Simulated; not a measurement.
Base system: WSe2 in the 2H-MoS2 type structure (space group P6_3/mmc, No. 194; a = 3.2305 Å, c = 12.4113 Å; layered, stacked along the Cartesian z axis).

Now apply this change: the layers are restacked (two layers a cell, second shifted by (a₁+a₂)/3, start P-6m2; shifts [u, v] are in units of the layer's in-plane vectors (at 120° in hexagonal layers), while a₁, a₂ are such vectors taken at 60°) and relaxed.

Levels (PAW): PBEsol-D3(BJ) (420 eV, without spin-orbit coupling); PBEsol+SOC (420 eV, with spin-orbit coupling).

The geometry is relaxed with PBEsol-D3(BJ).

| Quantity | Result |
|---|---|
| PBEsol-D3(BJ) valence-band top at Γ | 0.00, -0.79, -1.52 eV |
| PBEsol-D3(BJ) band gap | 0.71 eV |
| PBEsol-D3(BJ) width of the top valence band | 1.63 eV |

What does PBEsol+SOC give at this geometry for the valence-band top at Γ, electron mass, band gap and width of the top valence band?

The valence-band top at Γ (three highest Kramers pairs, from the VBM) changes from 0.00, -0.79, -1.52 eV to 0.00, -0.88, -1.41 eV; the electron mass (principal values) amounts to 0.34, 0.38, 0.44 mₑ (off the special points); the band gap falls by 0.16 eV (0.71 eV → 0.55 eV); the width of the top valence band drops by 0.08 eV to 1.55 eV.

Single points use the geometry relaxed with PBEsol-D3(BJ). The spin-orbit shifts are approximate. With W present, leaving out spin-orbit coupling can change the band edges. Effective masses come from finite differences of ±0.01 Å⁻¹. Whether these cells are dynamically stable was not tested. No dispersion term is included in some or all runs, though the crystal is layered or molecular. Labels are those of the standard path for the cell's own space group.
